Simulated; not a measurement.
Consider a 20-atom cell of (Ca,Pb)TiO3 started in the perovskite structure, site fractions Ca 0.500, Pb 0.500, short-range order +0.33 among the nearest mixed sites (0 is random, a negative value favours unlike neighbours), space group Pm at the end. Pb and Ca fill alternate layers along the long axis. Its start, already nearly relaxed by earlier steps:

```
CELL_PARAMETERS angstrom
      4.02259     3.96308    -0.00012
     -3.97227     3.91336     0.00010
     -0.00038    -0.00002     7.78718
ATOMIC_POSITIONS crystal
  Pb 0.97053 0.00432 0.00016
  Ca 0.95347 0.00080 0.50019
  Pb 0.46922 0.50598 0.00016
  Ca 0.45219 0.50531 0.50019
  Ti 0.47690 0.00783 0.25774
  Ti 0.47681 0.00780 0.74269
  Ti 0.97623 0.49928 0.25853
  Ti 0.97617 0.49930 0.74183
  O  0.51971 0.96312 0.00008
  O  0.53022 0.06056 0.50012
  O  0.02095 0.53313 0.00008
  O  0.02941 0.43604 0.50009
  O  0.23879 0.77714 0.29043
  O  0.23864 0.77727 0.70976
  O  0.79454 0.21757 0.23841
  O  0.79461 0.21749 0.76178
  O  0.29448 0.27673 0.23931
  O  0.29454 0.27681 0.76090
  O  0.73859 0.71573 0.29159
  O  0.73848 0.71564 0.70863
```

Calculation: PBE (plane waves to 420 eV, PAW). Scalar-relativistic, without spin–orbit coupling; the runs are not spin-polarised; with elements this heavy it can move edges by tenths of an eV. Its k-point mesh 4×4×3, Fermi–Dirac width 0.01 eV.

**Question.** Work out the volume and the interatomic distances from the cell above, which hardly changes in the relaxation, and predict the gap.

**Answer.** volume per atom: 12.25 Å³
O–Ti bonds (within 1.22 times the sum of covalent radii): 2.005 Å on average, from 1.836 to 2.230 (24)
Pb–Ti distances (between cations, not bonds; Pb bonds to O, which isn't listed here; within 1.22 times the sum of covalent radii): 3.450 Å on average, from 3.415 to 3.500 (16)
Ca–O bonds (within 1.22 times the sum of covalent radii): 2.536 Å on average, from 2.413 to 2.622 (16)
Ca–Ti distances (between cations, not bonds; within 1.22 times the sum of covalent radii): 3.381 Å on average, from 3.281 to 3.507 (16)
check of the structure type: not passed: over a tenth of the atoms count other neighbours than the ideal type within 1.2 times their shortest bond (scaled by covalent radii), so no mixing enthalpy is given
PBE gap over the mesh and listed points off it: 2.30 eV
